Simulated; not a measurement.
Starting structure for a constructed model of the (110) surface of bcc W, a layer of Sc in place of the second plane (bottom of the slab: a bare face, its two planes held).

```xyz
6
Lattice="2.7577 0.0000 0.0000 -0.9192 2.6000 0.0000 0.0000 0.0000 27.5000" Properties=species:S:1:pos:R:3 pbc="T T T"
W      0.9192     1.3000     8.0729
W      0.0000     0.0000    10.3246
W      0.9192     1.3000    12.5762
W      0.0000     0.0000    14.8278
Sc     0.9192     1.3000    17.1274
W      0.0000     0.0000    19.4271
```

Method: PBE (plane waves to 420 eV, PAW).

Set-up: 6 atoms, 11.4 Å thick at the start with caps and adatoms (thin: gaps and levels are the slab's own); mesh 14x14x1; 0.1 eV smearing; dipole correction on; 2 atoms held, the rest relaxed; start symmetry kept, larger cells not searched; no spin, no spin-orbit, no U. Held atoms (counted from 1): 1, 2.

**Question.** Which atoms move most when this structure relaxes, how far, and what energy is gained?

**Answer.** the energy falls by 0.12 eV. In PBE it is, or lies within 0.01 eV a 1x1 cell of, the lowest of the 2 structures of its composition computed so far; subsurface sites and larger cells were not tried. Moves over a fifth of the largest (Å, atoms counted from 1):

```tsv
atom	Δx	Δy	Δz
W6	0.00	0.00	0.25
Sc5	0.00	0.00	0.16
```

Path of the relaxation:

```tsv
step	E − E_final (eV)	largest force component (eV/Å)
1	0.123	1.232
2	0.092	1.488
3	0.007	0.207
4	0.000	0.050
5	0.000	0.009
```
